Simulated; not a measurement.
Start of a relaxation of WSe2 on WSe2 on WSe2 (WSe2 trigonal-prismatic (1H); facing Se atop Se, which symmetry holds and which is mostly a maximum against sliding):

```
CELL_PARAMETERS angstrom
      3.28548     0.00000     0.00000
     -1.64274     2.84531     0.00000
      0.00000     0.00000    34.28000
ATOMIC_POSITIONS crystal
  Se 0.66667 0.33333 0.26254
  W  0.33333 0.66667 0.31155
  Se 0.66667 0.33333 0.36056
  Se 0.66667 0.33333 0.45099
  W  0.00000 0.00000 0.50000
  Se 0.66667 0.33333 0.54901
  Se 0.66667 0.33333 0.63944
  W  0.33333 0.66667 0.68845
  Se 0.66667 0.33333 0.73746
```

Level of theory: PBE+D3(BJ) (plane waves to 420 eV, PAW). Spin–orbit coupling is left out. Its k-point mesh 12×12×1, Fermi–Dirac width 0.01 eV. A dipole correction is on.

Held fixed: the whole cell; free forces relaxed under 0.012 eV/Å.

Task: What does it relax into, and how much energy is released?

Result: The energy falls by 0.229 eV, and the end has space group P-6m2, which the start had and the run cannot lower; the largest move of an atom within the cell is 0.519 Å (Se9).

```
CELL_PARAMETERS angstrom
      3.28548     0.00000     0.00000
     -1.64274     2.84531     0.00000
      0.00000     0.00000    34.28000
ATOMIC_POSITIONS crystal
  Se 0.66667 0.33333 0.24740
  W  0.33333 0.66667 0.29653
  Se 0.66667 0.33333 0.34563
  Se 0.66667 0.33333 0.45092
  W  0.00000 0.00000 0.50000
  Se 0.66667 0.33333 0.54908
  Se 0.66667 0.33333 0.65437
  W  0.33333 0.66667 0.70347
  Se 0.66667 0.33333 0.75260
```
